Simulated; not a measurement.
PBE and r2SCAN on defects in hcp Ru

Formation energies from pure Ru and from alpha boron; fcc Ag; fcc Al; graphite; hcp Co, ferromagnetic; ½ Cl2, every term with the same functional: PBE relaxations, and r2SCAN in PBE's cell and at PBE's places, which aren't its own minimum, while each reference phase is relaxed with its own functional.

Columns by functional: PBE, PAW; r2SCAN on PBE geometries, PAW. Neutral supercells at the host's relaxed lattice constants (Ru 48 sites, 4×4×4 shifted k-points), energies extrapolated to zero smearing, cell size and k-points not converged, no vibrational terms. The fixed cell raises the energies of interstitial Cl in Ru, substitutional Cl in Ru (neighbours pushed by over 0.15 Å), by an amount not measured here. For hcp Ru the perfect cell wasn't shown at rest on the coarser mesh used for relaxing, though symmetry fixes its atoms; the effect on the energies wasn't measured. Among the defect cells spin was allowed for Co alone. The reference for Co is spin-polarised. Graphite stands without a dispersion term. The relaxations kept the symmetry of the starting supercells, so a site may be a saddle. Substitutional Cl didn't stay at the centre of the vacant Ru site: it relaxed well off it within the basal plane, and its energies are for that off-centre place.

```
defect                        E_f, PBE (eV)  E_f, r2SCAN (eV)
----------------------------  -------------  ----------------
Al on the Ru site                     -0.57             -0.67
Co on the Ru site                      0.35              0.67
B interstitial (octahedral)            0.94              0.66
C interstitial (octahedral)            1.70              1.47
Ag on the Ru site                      1.86              1.82
B on the Ru site                       2.21              2.42
Cl on the Ru site                      3.80          withheld
Cl interstitial (octahedral)           6.73              6.08
```

### Question
Fit a straight line y = a + b·x to the 7 complete rows (x: E_f, PBE (eV); y: E_f, r2SCAN (eV)) and predict the withheld row, Cl on the Ru site.

### Answer
Means x̄ = 1.889, ȳ = 1.779; Σ(x − x̄)² = 32.891, Σ(x − x̄)(y − ȳ) = 29.875; so b = 0.9083 and a = ȳ − b·x̄ = 0.06317, with R² = 0.99 and a root-mean-square residual of 0.22. At x = 3.80 the line gives ȳ + b(x − x̄) = 3.51.

The run for Cl on the Ru site gave 3.69, so the line lies 0.18 too low.

Over all 8 rows r2SCAN less PBE is -0.11 eV on average (median -0.10, from -0.65 to 0.32); the rows are of unlike kinds, so the high R² of such a line mostly reflects the spread of x.
